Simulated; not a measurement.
Consider Ga2O3 (space group C2/m, No. 12).

```
Ga2O3
1.0
    6.22762    -1.54173     0.00000
    6.22762     1.54173     0.00000
   -1.39233     0.00000     5.71032
Ga O
4 6
Cartesian
  0.01334   0.00000   4.53800
 11.04958   0.00000   1.17231
  7.76436   0.00000   1.79396
  3.29855   0.00000   3.91636
  1.88423   0.00000   0.62349
  9.17868   0.00000   5.08683
  1.37777   0.00000   3.22268
  9.68515   0.00000   2.48764
  5.82074   0.00000   1.46590
  5.24218   0.00000   4.24441
```

Cartesian axes are those of the cell as printed.

Level of theory: PBE, without spin-orbit coupling.

Before the change:

```
Property     Value
--------  --------
Pressure  0.00 GPa
```

Perturbation: a pure shear with ε_xy = ε_yx = -0.0099, atoms relaxed at fixed cell.

### Question
Predict the new energy relative to the base, largest internal atomic displacement and pressure.

### Answer
The energy grows by 1.2 meV/atom; the largest internal atomic displacement comes out as 0.016 Å; the pressure (mean of the normal stresses, compression positive) stays essentially unchanged (0.00 GPa against 0.01 GPa).

The cells carry an imposed strain or load. No phonon test of stability was made.
